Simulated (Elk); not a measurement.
**Short convergence ladders for Cu (Fm-3m, 1 atom in the cell)**

```yaml
crystal:
  lattice:
    - [0.00000, 1.81042, 1.81042]
    - [1.81042, 0.00000, 1.81042]
    - [1.81042, 1.81042, 0.00000]
  atoms:
    - { symbol: Cu, position: [0.00000, 0.00000, 0.00000] }
```

Base method: Elk with PBE, all-electron FP-LAPW, Elk's shipped species files, default APW+lo basis.

Base settings: xctype = 20; rgkmax = 7; stype = 3; swidth = 0.00367493 Ha; ngridk = 6 6 6.

**The setting gmaxvr**

The mesh stays at the base's, so the ladder's end is converged at best in this setting alone.

Only quantities that move along the ladder and can be compared are tabulated.

| gmaxvr | free energy less the last step's (meV/atom) |
|---|---|
| 8 1/bohr | -1.81 |
| 10 1/bohr | -1.46 |
| 12 1/bohr | -1.16 |
| 14 1/bohr | -0.92 |
| 16 1/bohr | -0.56 |
| 20 1/bohr | -0.30 |
| 24 1/bohr | 0.00 |

State of the free energy at the end of the ladder: still drifting one way, by 0.56 meV/atom over the last two steps, so the last step is no safe reference.

**The setting lmaxo**

The mesh stays at the base's, so the ladder's end is converged at best in this setting alone.

Only quantities that move along the ladder and can be compared are tabulated.

```tsv
lmaxo	free energy less the last step's (meV/atom)
3	5.14
4	2.58
5	2.44
7	-0.45
8	0.00
```

Coarsest tabulated lmaxo that holds the free energy within 1 meV/atom of the last step, with all finer ones: 7; the tabulated step before, 5, is off by 2.4 meV/atom. The value 6 is not in the table and may already suffice, since at a cubic site with inversion symmetry, as here, l = 7 adds nothing to the density by symmetry.

Two neighbours can agree and both be off: 4 and 5 differ by 0.14 meV/atom in the free energy, yet lie about 2.4 meV/atom from the last step.

On the base run: the starting cell has typed, rounded lattice constants, without a prior relaxation at this level. Its lattice was rescaled by up to half a per cent. Spin polarisation is off. Values depend on the basis (sphere radii, cutoffs, local orbitals), which need not be converged. Without a gap this mesh is coarse (it stands for a supercell whose shortest vector is 15 Å).
